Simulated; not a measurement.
Start from GaP in the zinc blende structure (space group F-43m, No. 216; a = 5.439 Å).

The change: In takes the place of Ga on all its sites; the structure is relaxed again.

Levels (PAW, earlier PAW set): PBEsol (420 eV, spin-orbit coupling left out); r2SCAN (500 eV, without spin-orbit coupling); HSE06 (420 eV, no SOC); PBEsol+SOC (420 eV, noncollinear with spin-orbit coupling); HSE06+SOC (420 eV, with spin-orbit coupling).

One geometry, relaxed with PBEsol, under each level:

Notes on the quantities. hole mass: degenerate bands, along [100].

The valence-band top lists the three highest levels at Γ (Kramers pairs under SOC), from the VBM.

```tsv
level	band gap	lowest conduction level above the VBM at special points	valence-band top at Γ	electron mass	hole mass	pressure
PBEsol	0.57 eV	Γ 0.57 eV; L 1.38 eV; X 1.65 eV; U 2.25 eV	0.00, 0.00, 0.00 eV	0.045 mₑ (at Γ)	0.045, 0.43, 0.43 mₑ (at Γ)	0.01 GPa
r2SCAN	1.11 eV	Γ 1.11 eV; L 1.83 eV; X 2.02 eV; U 2.64 eV	–	0.078 mₑ (at Γ)	0.078, 0.43, 0.43 mₑ (at Γ)	1.04 GPa
HSE06	1.44 eV	Γ 1.44 eV; L 2.23 eV; X 2.38 eV	–	–	–	–
PBEsol+SOC	0.54 eV	Γ 0.54 eV; L 1.35 eV; X 1.62 eV; U 2.22 eV	0.00, 0.00, -0.10 eV	0.046 mₑ (at Γ)	0.062, 0.43 mₑ (at Γ)	-0.07 GPa
HSE06+SOC	1.41 eV	Γ 1.41 eV; L 2.19 eV; X 2.34 eV	0.00, 0.00, -0.12 eV	–	–	–
```

Single points use the geometry relaxed with PBEsol. Their cutoffs differ, which shifts pressures a little. The spin-orbit shifts are approximate. Masses are band curvatures over ±0.01 Å⁻¹ around the edge. No phonon test of stability was made.
